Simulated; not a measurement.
## MgSe: response to strain

Consider MgSe in the rock salt structure (space group Fm-3m, No. 225; a = 5.472 Å).

Strains are applied to the cell and any free atomic positions relax.

Computed with an electronic-structure code, r2SCAN, PAW, cutoff 500 eV, spin-orbit coupling left out.

| isotropic strain (%) | band gap (eV) |
|---|---|
| -4.33 | 2.70 |
| -1.32 | ? |
| 0 | 2.48 |
| 5.85 | 2.17 |

Question: Fit E_g = E₀ + Dε (ε in %) to the rows shown and predict the withheld row.

Answer: Least squares on the printed values gives E₀ = 2.48 eV, D = -52.1 meV per % of strain (largest residual 0.00 eV); this predicts 2.55 eV, and the run gives 2.55 eV, in agreement.

Stability against distortions was not tested.
